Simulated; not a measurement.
A structure of Al-slab on hBN (a run towards one local minimum of the spacing) (the planes next to the gap being B/N below and Al above; layers strained to one cell) off equilibrium:

```yaml
crystal:
  lattice:
    - [5.01764, 0.00000, 0.00000]
    - [-2.50882, 4.34540, 0.00000]
    - [0.00000, 0.00000, 28.06300]
  atoms:
    - { symbol: B, position: [0.16667, 0.33333, 0.33852] }
    - { symbol: B, position: [0.16667, 0.83333, 0.33852] }
    - { symbol: B, position: [0.66667, 0.33333, 0.33852] }
    - { symbol: B, position: [0.66667, 0.83333, 0.33852] }
    - { symbol: N, position: [0.33333, 0.16667, 0.33852] }
    - { symbol: N, position: [0.33333, 0.66667, 0.33852] }
    - { symbol: N, position: [0.83333, 0.16667, 0.33852] }
    - { symbol: N, position: [0.83333, 0.66667, 0.33852] }
    - { symbol: Al, position: [0.33333, 0.33333, 0.41336] }
    - { symbol: Al, position: [0.66667, 0.00000, 0.41336] }
    - { symbol: Al, position: [0.00000, 0.66667, 0.41336] }
    - { symbol: Al, position: [0.66667, 0.66667, 0.49606] }
    - { symbol: Al, position: [0.00000, 0.33333, 0.49606] }
    - { symbol: Al, position: [0.33333, 0.00000, 0.49606] }
    - { symbol: Al, position: [0.66667, 0.33333, 0.57877] }
    - { symbol: Al, position: [0.00000, 0.00000, 0.57877] }
    - { symbol: Al, position: [0.33333, 0.66667, 0.57877] }
    - { symbol: Al, position: [0.33333, 0.33333, 0.66147] }
    - { symbol: Al, position: [0.66667, 0.00000, 0.66147] }
    - { symbol: Al, position: [0.00000, 0.66667, 0.66147] }
```

Level of theory: PBE+D3(BJ) (plane waves to 420 eV, PAW). Scalar-relativistic, without spin–orbit coupling. Its k-point mesh 9×9×1, Fermi–Dirac width 0.05 eV. A dipole correction is on.

Task: What forces act on the atoms (eV/Å, in the order given)?

Result: 
```json
[
 {"atom": "B1", "Fx": "-0.382", "Fy": "0.291", "Fz": "-0.070"},
 {"atom": "B2", "Fx": "0.444", "Fy": "0.185", "Fz": "-0.070"},
 {"atom": "B3", "Fx": "0.000", "Fy": "0.000", "Fz": "0.207"},
 {"atom": "B4", "Fx": "-0.061", "Fy": "-0.477", "Fz": "-0.070"},
 {"atom": "N5", "Fx": "0.069", "Fy": "0.293", "Fz": "-1.416"},
 {"atom": "N6", "Fx": "0.000", "Fy": "0.000", "Fz": "-1.970"},
 {"atom": "N7", "Fx": "-0.289", "Fy": "-0.087", "Fz": "-1.416"},
 {"atom": "N8", "Fx": "0.219", "Fy": "-0.207", "Fz": "-1.416"},
 {"atom": "Al9", "Fx": "0.545", "Fy": "-0.478", "Fz": "2.088"},
 {"atom": "Al10", "Fx": "0.142", "Fy": "0.711", "Fz": "2.088"},
 {"atom": "Al11", "Fx": "-0.686", "Fy": "-0.232", "Fz": "2.088"},
 {"atom": "Al12", "Fx": "-0.004", "Fy": "0.002", "Fz": "0.196"},
 {"atom": "Al13", "Fx": "0.003", "Fy": "0.002", "Fz": "0.196"},
 {"atom": "Al14", "Fx": "0.000", "Fy": "-0.004", "Fz": "0.196"},
 {"atom": "Al15", "Fx": "0.000", "Fy": "0.000", "Fz": "-0.071"},
 {"atom": "Al16", "Fx": "0.000", "Fy": "0.000", "Fz": "-0.092"},
 {"atom": "Al17", "Fx": "0.000", "Fy": "0.000", "Fz": "-0.118"},
 {"atom": "Al18", "Fx": "0.005", "Fy": "-0.012", "Fz": "-0.117"},
 {"atom": "Al19", "Fx": "0.008", "Fy": "0.011", "Fz": "-0.117"},
 {"atom": "Al20", "Fx": "-0.013", "Fy": "0.001", "Fz": "-0.117"}
]
```
